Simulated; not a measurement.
A computed series for TiB2: pressure series

The reference is TiB2 (space group P6/mmm, No. 191; a = 3.032 Å, c = 3.224 Å).

Cell and atoms are relaxed at each pressure.

Levels (PAW): PBE (420 eV, no SOC); r2SCAN (500 eV, without spin-orbit coupling); PBE+SOC (420 eV, noncollinear with spin-orbit coupling).

Pressures by level, all at the geometries relaxed with PBE:

```
case                    PBE    r2SCAN   PBE+SOC
-----------------  --------  --------  --------
base                0.0 GPa  -1.5 GPa   0.0 GPa
pressure −2 GPa    -2.0 GPa  -3.5 GPa  -2.0 GPa
pressure −1 GPa    -1.0 GPa  -2.5 GPa  -1.0 GPa
pressure 0.9 GPa    0.9 GPa  -0.6 GPa   0.9 GPa
pressure 2.1 GPa    2.1 GPa   0.6 GPa   2.1 GPa
pressure 4.5 GPa    4.5 GPa   3.1 GPa   4.5 GPa
pressure 9 GPa      9.0 GPa   7.6 GPa   9.0 GPa
pressure 22.5 GPa  22.5 GPa  21.2 GPa  22.5 GPa
```

Single points use the geometry relaxed with PBE. Their cutoffs differ, which shifts pressures a little. Differences between runs with and without spin-orbit coupling are approximate. Load acts through the strain it causes; cell and atoms are relaxed under it. Whether these cells are dynamically stable was not tested. Competing high-pressure phases were not computed. The runs without spin-orbit coupling are not spin-polarised.
